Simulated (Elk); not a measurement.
## Convergence study of the k-point mesh at a smearing width of 0.3 eV for Rh (Fm-3m, 1 atom in the cell)

```
Rh
1.0
    0.00000     1.90950     1.90950
    1.90950     0.00000     1.90950
    1.90950     1.90950     0.00000
Rh
1
Direct
  0.00000   0.00000   0.00000
```

Method: PBE, all-electron FP-LAPW, Elk's shipped species files, LAPW+lo basis (Elk 10.2.4).

Base settings: xctype = 20; rgkmax = 8; swidth = 0.00367493 Ha; ngridk = 15 15 15; gmaxvr = 14 1/bohr; nxoapwlo = 1; rmtscf = 0.92; maxscl = 100.

In this ladder: swidth = 0.0110248 Ha.

Only quantities that move along the ladder and can be compared are tabulated.

The starting cell has typed, rounded lattice constants, without a prior relaxation at this level. Its lattice was rescaled by up to half a per cent. Spin polarisation is off. Values depend on the basis (sphere radii, cutoffs, local orbitals), which need not be converged.

```tsv
ngridk	free energy less the last step's (meV/atom)
5 5 5	71.29
6 6 6	37.13
8 8 8	7.56
9 9 9	2.67
11 11 11	1.71
13 13 13	-0.85
16 16 16	0.07
20 20 20	0.08
29 29 29	0.14
35 35 35	0.00
```

Coarsest ngridk that holds the free energy within 0.5 meV/atom of the last step, with all finer ones: 16 16 16; the step before is off by 0.85 meV/atom.
